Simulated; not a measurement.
Surface energy of faces of alpha gallium in PBE and in RPBE, in the program (plane waves, PAW). Symmetric slabs relaxed with PBE from ideal cuts in 1x1 cells (the lowest computed cut and spin start of each face; real faces may reconstruct in larger cells); RPBE values are single points on them, with the bulk at the same level. No spin-orbit coupling, no U.

```tsv
face	PBE (J/m²)	RPBE (J/m²)
(010)	0.84	0.70
(100)	0.47	0.35
(101)	0.57	0.45
(110)	0.67	0.54
(111)	0.54	0.40
(121)	0.60	?
(221)	0.62	0.51
```

Question: Fit a straight line y = a·x + b by least squares to the 6 complete rows (x: PBE (J/m²); y: RPBE (J/m²)).

Answer: the means are x̄ = 0.6183 and ȳ = 0.4917; Σ(x − x̄)² = 0.082283 and Σ(x − x̄)(y − ȳ) = 0.078917, so a = 0.959 and b = ȳ − a·x̄ = -0.101. The largest residual is 0.017.

Question: What does the line predict for the withheld row, (121), and what did the calculation give?

Answer: the line gives 0.47; the calculation gave 0.46, a miss of -0.01, of the size of the fitted rows' scatter and rounding.

The program is a quantum-chemistry and plane-wave code.
